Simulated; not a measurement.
## Unnamed-code run on CrNi3 (Pm-3m, 4 atoms in the cell): self-consistent single point

Level of theory: LDA (PW92), default PAW files made with PBE (plane waves; the unnamed code).

This input was run:

Unnamed-code input:
```yaml
# CrNi3
crystal:
  lattice:
    - [3.555194, 0.000000, 0.000000]
    - [0.000000, 3.555194, 0.000000]
    - [0.000000, 0.000000, 3.555194]
  atoms:
    - { symbol: Cr, position: [0.000000, 0.000000, 0.000000], spin: 3.0 }
    - { symbol: Ni, position: [0.000000, 0.500000, 0.500000] }
    - { symbol: Ni, position: [0.500000, 0.000000, 0.500000] }
    - { symbol: Ni, position: [0.500000, 0.500000, 0.000000] }
basis:
  ecutwfc: 30.9 Ry
kpoints:
  mp_grid: { grid: [9, 9, 9] }
hamiltonian:
  xc: lda
  pseudopotentials: { kind: paw }
magnetization:
  spin_polarized: true
scf:
  occupations: { method: gaussian, width: 0.0073 Ry }
output:
  forces: true
  eigenvalues: true
  stress: true
```

Log, with long lists cut:

```
WARN dft: RAYON_NUM_THREADS=1 ignored (pool sized by the plan → 1); use --threads N
Pseudopotentials: kind: paw
Pseudopotential: Cr, paw, valence charge 14
Pseudopotential: Ni, paw, valence charge 18
Crystal: 4 atoms, lattice volume = 44.936 Å³
Basis set: ecut = 420.4159175005146 eV, 895 PW (Γ)
Bands: 43, of which v1, the nominal top of the filled ones, is band 34 counted from 1 (33 counted from 0)
Symmetry: 48 space group operations
Space group: Pm-3m (ITA 221), of the structure as read, at distance tolerance 3.6e-5 Å
Magnetic group: BNS 221.92 (UNI 1594), of the structure as read, at distance tolerance 3.6e-5 Å
k-points: 35 of 729
PAW frozen core: Cr, regenerated for the run's functional, and the local potential with it
PAW frozen core: Ni, regenerated for the run's functional, and the local potential with it
Initial density: superposition of atomic densities (chi_scale 0.1, normalization cell)
Starting moments: Σ|m| = 3 μB on 1 of 4 sites
Initial wavefunctions: pseudopotential atomic-orbital guess
Eigensolver: davidson
Functional: x = slater, c = lda
SCF iter   1: F=—  HF=-20642.838607 eV  |F-HF|=—  |Δ(HF+E_count)|=         —  Δρ=1.48e-1 (↑1.48e-1 ↓7.10e-2)  dr2=1.22e1  dr2_m=2.67e0  M=1.794 μB ∫|m|=1.822 μB  β_m=0.30  ethr=3.10e-3  ⟨swp⟩=4.6  Hψ=9162  notcnv=0  defer=2
Mixer restart at iter 1: flushing history
all-band conjugate gradients solve this SCF's bands
preconditioner: auto → Kerker (q_TF=auto, 2.923 Å⁻¹)
spin=Collinear: Kerker preconditioning applied to the charge; magnetization (m = ρ↑ − ρ↓) channel mixes plain (no charge-response kernel on spin).
SCF iter   2: F=—  HF=-20640.797001 eV  |F-HF|=—  |Δ(HF+E_count)|=    2.04e0  Δρ=7.45e-2 (↑7.45e-2 ↓1.99e-2)  dr2=4.91e0  dr2_m=4.30e-1  M=2.007 μB ∫|m|=2.059 μB  β_m=0.41  ethr=3.10e-3  ⟨swp⟩=3.1  Hψ=5760  notcnv=0  defer=154
SCF iter   3: F=—  HF=-20642.343767 eV  |F-HF|=—  |Δ(HF+E_count)|=    1.55e0  Δρ=2.02e-2 (↑1.70e-2 ↓2.02e-2)  dr2=6.28e-1  dr2_m=5.33e-2  M=2.074 μB ∫|m|=2.228 μB  β_m=0.46  ethr=3.10e-3  ⟨swp⟩=3.0  Hψ=5435  notcnv=0  defer=154
SCF iter   4: F=—  HF=-20642.687957 eV  |F-HF|=—  |Δ(HF+E_count)|=   3.44e-1  Δρ=2.66e-2 (↑1.49e-2 ↓2.66e-2)  dr2=7.92e-1  dr2_m=3.70e-2  M=2.078 μB ∫|m|=2.261 μB  β_m=0.57  ethr=9.23e-4  ⟨swp⟩=2.1  Hψ=4194  notcnv=0  defer=160
SCF iter   5: F=—  HF=-20642.893728 eV  |F-HF|=—  |Δ(HF+E_count)|=   2.06e-1  Δρ=1.33e-2 (↑1.33e-2 ↓4.55e-3)  dr2=7.83e-2  dr2_m=1.54e-2  M=2.175 μB ∫|m|=2.410 μB  β_m=0.65  ethr=9.23e-4  ⟨swp⟩=3.0  Hψ=5028  notcnv=0  defer=160
SCF iter   6: F=—  HF=-20642.942105 eV  |F-HF|=—  |Δ(HF+E_count)|=   4.84e-2  Δρ=3.83e-3 (↑3.83e-3 ↓1.96e-3)  dr2=7.98e-3  dr2_m=6.35e-4  M=2.142 μB ∫|m|=2.364 μB  β_m=0.79  ethr=1.15e-4  ⟨swp⟩=2.7  Hψ=5635  notcnv=0  defer=170
SCF iter   7: F=—  HF=-20642.949590 eV  |F-HF|=—  |Δ(HF+E_count)|=   7.48e-3  Δρ=9.63e-4 (↑9.63e-4 ↓5.81e-4)  dr2=6.18e-4  dr2_m=3.61e-5  M=2.139 μB ∫|m|=2.358 μB  β_m=0.83  ethr=1.17e-5  ⟨swp⟩=2.0  Hψ=5404  notcnv=0  defer=170
   [... 2 lines left out ...]
SCF iter  10: F=—  HF=-20642.950465 eV  |F-HF|=—  |Δ(HF+E_count)|=   3.44e-7  Δρ=6.02e-5 (↑2.50e-5 ↓6.02e-5)  dr2=2.05e-6  dr2_m=2.70e-7  M=2.142 μB ∫|m|=2.360 μB  β_m=0.86  ethr=1.25e-7  ⟨swp⟩=2.1  Hψ=4076  notcnv=0  defer=170
SCF iter  11: F=—  HF=-20642.950467 eV  |F-HF|=—  |Δ(HF+E_count)|=   1.75e-6  Δρ=2.72e-5 (↑2.72e-5 ↓1.31e-5)  dr2=4.90e-7  dr2_m=1.05e-7  M=2.142 μB ∫|m|=2.360 μB  β_m=0.93  ethr=3.02e-9  ⟨swp⟩=2.0  Hψ=4554  notcnv=0  defer=170
SCF iter  12: F=—  HF=-20642.950467 eV  |F-HF|=—  |Δ(HF+E_count)|=   7.17e-8  Δρ=1.44e-5 (↑1.37e-5 ↓1.44e-5)  dr2=2.55e-7  dr2_m=3.38e-9  M=2.142 μB ∫|m|=2.360 μB  β_m=0.88  ethr=7.21e-10  ⟨swp⟩=2.0  Hψ=4207  notcnv=0  defer=170
SCF iter  13: F=—  HF=-20642.950467 eV  |F-HF|=—  |Δ(HF+E_count)|=   1.16e-8  Δρ=7.35e-6 (↑5.11e-6 ↓7.35e-6)  dr2=5.12e-8  dr2_m=6.00e-10  M=2.142 μB ∫|m|=2.360 μB  β_m=0.94  ethr=3.76e-10  ⟨swp⟩=1.1  Hψ=3020  notcnv=0  defer=170
SCF iter  14: F=—  HF=-20642.950467 eV  |F-HF|=—  |Δ(HF+E_count)|=   4.91e-9  Δρ=8.12e-6 (↑8.12e-6 ↓7.44e-6)  dr2=1.10e-7  dr2_m=5.41e-10  M=2.142 μB ∫|m|=2.360 μB  β_m=0.70  ethr=7.52e-11  ⟨swp⟩=1.4  Hψ=3130  notcnv=0  defer=170
SCF iter  15: F=-20642.950467 eV  HF=-20642.950467 eV  |F-HF|=3.64e-11  |Δ(HF+E_count)|=   5.97e-9  Δρ=2.79e-7 (↑2.79e-7 ↓2.18e-7)  dr2=6.53e-11  dr2_m=1.02e-12  M=2.142 μB ∫|m|=2.360 μB  ethr=7.52e-11  ⟨swp⟩=7.5  Hψ=10751  notcnv=0
SCF 1 converged in 15 iterations: F = -20642.950467 eV  dr2 = 6.53e-11
SCF converged after 15 iterations
Magnetization: 2.1422 μB (35.0711 up, 32.9289 down)
Absolute magnetization: 2.4820 μB (∫|ρ↑−ρ↓|, with the PAW one-centre terms)
Spin contamination: 0.1571 ħ² per cell (⟨S²⟩ above its minimum at these occupations)
Per-site moments (μB) at R_I (Å): [(1.9453701552012592, 1.0369844866564124), (0.016067840544501204, 1.0369844866564124), (0.016067840544501482, 1.0369844866564124), (0.01606784054450135, 1.0369844866564124)]
Free energy (F): -20642.950467 eV
Harris-Foulkes:  -20642.950467 eV  (|F-HF|=3.64e-11)
Internal energy: -20642.927427 eV  (E = F + TS)
E sigma→0 (E₀):  -20642.938947 eV
Entropy (-TS):   -0.023040 eV (-5.760 meV/atom)
Fermi energy:    17.786540 eV
--- Per-component energies (eV) ---
  E_band       = -1026.893289
  E_kinetic    = 1192.011348
  E_local      = -11752.211674  (includes V_loc(G=0)·N_el)
  E_nonlocal   = 1996.607289
  E_hartree    = 4928.144833
  E_xc         = -392.534711
  E_vxc        = -506.518702  (∫ρ·V_xc dr)
  E_paw        = -5828.287186  (= ΣΔE_a)
  E_vpaw       = -1813.071493  (= ΣTr[D̂ρ^β])
  E_aug_tail   = 0.001328  (compensation charges beyond the density's cutoff)
  E_ewald      = -10788.326139
  E_core_change = 1.667486  (= ΣΔE_core)
  E_smearing   = -0.023040  (= −TS)
  E_closure    = -0.000000  (closes the sum)
  Σ components = -20642.950467   (vs F -20642.950467, Δ=0.00e0)
--- Forces (eV/Å), atoms counted from 1 ---
  atom   1  Cr    -0.00000000     0.00000000     0.00000000
   [... zero for the other atoms too ...]
  max |Σ_I F_I| component: 7.91e-29 eV/Å
--- Stress (GPa, compression-positive) ---
      -17.731663      -0.000000       0.000000
        0.000000     -17.731663       0.000000
        0.000000       0.000000     -17.731663
  P = ⅓ Tr σ = -17.7317 GPa (-177.317 kbar)
  The stress holds the Pulay correction. Without it, at fixed plane waves, as pw.x and ABINIT print it: P = -17.8597 GPa
--- Band table (eV; the first three rows and the last of 70) ---
  k-point 0 ↑: bands = ["-84.6719", "-84.6412", "-84.6412", "-54.1514", "-45.5541", "-45.5541", "-45.5541", "-45.5061", "-45.5061", "-45.5061", "-45.3566", "-45.3566", "-45.3566", "-25.8216", "-25.8216", "-25.8216", "8.9101", "12.9438", "12.9438", [...]
  k-point 1 ↑: bands = ["-84.6711", "-84.6421", "-84.6412", "-54.1514", "-45.5522", "-45.5522", "-45.5514", "-45.5067", "-45.5067", "-45.5063", "-45.3595", "-45.3579", "-45.3579", "-25.8237", "-25.8217", "-25.8217", "9.0715", "12.9922", "13.0346", [...]
  k-point 2 ↑: bands = ["-84.6687", "-84.6444", "-84.6412", "-54.1514", "-45.5468", "-45.5468", "-45.5439", "-45.5087", "-45.5087", "-45.5067", "-45.3674", "-45.3612", "-45.3612", "-25.8290", "-25.8220", "-25.8220", "9.5457", "13.0560", "13.2860", [...]
  k-point 34 ↓: bands = ["-84.6210", "-84.6201", "-84.6201", "-52.1124", "-45.5394", "-45.5391", "-45.5391", "-45.4809", "-45.4256", "-45.4256", "-45.4251", "-45.3123", "-45.3123", "-23.8524", "-23.8520", "-23.8520", "13.1656", "13.2766", "13.2766", [...]
```

The run converged in 15 iterations.

The starting cell comes from a database of computed structures (which also holds hypothetical and non-ambient phases and stackings), without a prior relaxation at this level. Its lattice was rescaled by up to half a per cent. Only Cr was given a starting moment. Starts with moments on Ni, parallel or antiparallel to that of Cr, weren't tried here, so another magnetic state may lie lower. With a pressure of about -18 GPa the cell is away from its equilibrium volume at this level. The unnamed code's pressure includes its estimate of the finite-basis (Pulay) stress.
